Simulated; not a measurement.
A calculation on Be (Im-3m, No. 229, 1 atom in the cell; start mp-20; high-temperature phase) returned lattice constant a 2.500 Å, cohesive energy 3.63 eV/atom.

Problem. Which level of theory produced these numbers?
A. LDA
B. PBE
C. PBEsol
D. PBE-D3(BJ)

Solution. B, PBE

The others give: PBEsol 2.492 Å, 3.88 eV/atom; LDA 2.461 Å, 4.13 eV/atom; PBE-D3(BJ) 2.448 Å, 4.00 eV/atom.

Unless a cell is named, each level is at its own relaxed cell (LDA 7.45, PBE 7.81, PBE-D3(BJ) 7.34, PBEsol 7.74 Å³/atom).

Caveats: the relaxation could not lower the start's symmetry, so the cell can be a saddle point above a distorted one (PBEsol, LDA, PBE-D3(BJ), PBE). The program's density-functional and Hartree–Fock values are scalar-relativistic unless marked +SOC, with PAW data made under PBE.

A start named mp-… is a Materials Project structure, which need not be a measured phase.
